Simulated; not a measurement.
## ZrN: response to strain

Start from ZrN in the rock salt structure (space group Fm-3m, No. 225; relaxed with 0.1 eV smearing).

```xyz
2
Lattice="0.0000 2.2978 2.2978 2.2978 0.0000 2.2978 2.2978 2.2978 0.0000" Properties=species:S:1:pos:R:3 pbc="T T T"
N      0.0000     0.0000     0.0000
Zr     2.2978     2.2978     2.2978
```

Cartesian axes are those of the cell as printed.

Strains are applied to the cell and any free atomic positions relax; under biaxial strain the out-of-plane vector relaxes too.

Levels (PAW, earlier PAW set): PBE (420 eV, no spin-orbit coupling); PBEsol (420 eV, no spin-orbit coupling).

The base cell above is that of PBE; each level relaxes its own structures.

Notes on the quantities. pressure: mean of the normal stresses, compression positive.

```csv
case,"pressure, PBE","pressure, PBEsol"
"biaxial strain +0.84 %, plane normal [001], relaxed out of plane",-3.1 GPa,___
isotropic strain −4.79 %,50.2 GPa,54.1 GPa
isotropic strain +1.47 %,-9.9 GPa,___
isotropic strain +2.01 %,-13.0 GPa,___
uniaxial strain ε_xx = +0.51 %,-1.2 GPa,-1.3 GPa
uniaxial strain ε_yy = +2.16 %,-4.8 GPa,___
uniaxial strain ε_zz = +4.32 %,-8.7 GPa,___
"strain tensor (xx, yy, zz, yz, xz, xy) = (+0.08, +1.04, −0.33, +1.07, +0.88, +0.17) %",-1.8 GPa,-1.9 GPa
tensor shear ε_xz = −0.67 %,0.0 GPa,0.0 GPa
"strain tensor (xx, yy, zz, yz, xz, xy) = (−1.16, +0.10, −1.36, +0.56, +1.10, +1.49) %",6.6 GPa,7.1 GPa
"strain tensor (xx, yy, zz, yz, xz, xy) = (−0.52, +0.13, +2.65, +0.27, +1.48, +0.25) %",-4.8 GPa,___
"strain tensor (xx, yy, zz, yz, xz, xy) = (−0.88, +1.76, −0.38, +0.76, +0.37, −1.01) %",-0.8 GPa,-0.9 GPa
```

**Question.** What belongs in the blanks?

**Answer.** 
- biaxial strain +0.84 %, plane normal [001], relaxed out of plane, pressure, PBEsol: -3.5 GPa
- isotropic strain +1.47 %, pressure, PBEsol: -10.7 GPa
- isotropic strain +2.01 %, pressure, PBEsol: -14.1 GPa
- uniaxial strain ε_yy = +2.16 %, pressure, PBEsol: -5.2 GPa
- uniaxial strain ε_zz = +4.32 %, pressure, PBEsol: -9.4 GPa
- strain tensor (xx, yy, zz, yz, xz, xy) = (−0.52, +0.13, +2.65, +0.27, +1.48, +0.25) %, pressure, PBEsol: -5.2 GPa

The two levels differ by at most about 3.9 GPa. They put the cases in the same order.

Whether these cells are dynamically stable was not tested. All final runs are without spin polarisation. An odd electron count without spin: ZrN.
